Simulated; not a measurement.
Defect: interstitial C in silicon strained by +1.5 % along x and y, z held, neutral cell. Computed with PBE, PAW (plane waves to 420 eV).

Cell of 64 host sites held at the strained lattice (strain from the relaxed PBE one, atoms relaxed); a 2×2×2 k-point mesh shifted by half a step; Fermi-Dirac width 0.01 eV, spin-restricted; finite-size errors left in. Static, classical nuclei. The charge state is imposed; whether it is stable for some Fermi level was not computed. Sites that were not tried may lie lower.

Barriers: single points on a 3×3×3 k-point mesh shifted by half a step at the bands' geometries.

The step: several atoms move together, C the farthest; the atom moves 1.44 Å along (-0.05, -0.25, 0.05) of the unit cell; the moving atom starts in a C–Si split pair along x (a stretched axis), with neighbours Si at 1.75, 2 Si at 1.83 Å, and ends in one along z (the held axis) on a neighbouring site, with Si at 1.75, 2 Si at 1.83 Å.

Q: Estimate the migration barrier of this step that PBE, PAW returns for this input.

A: 0.70 eV forward and 0.48 eV backward. At the saddle the moving atom has neighbours 2 Si at 1.88, Si at 2.04, Si at 2.12 Å. The saddle point's order was not checked.
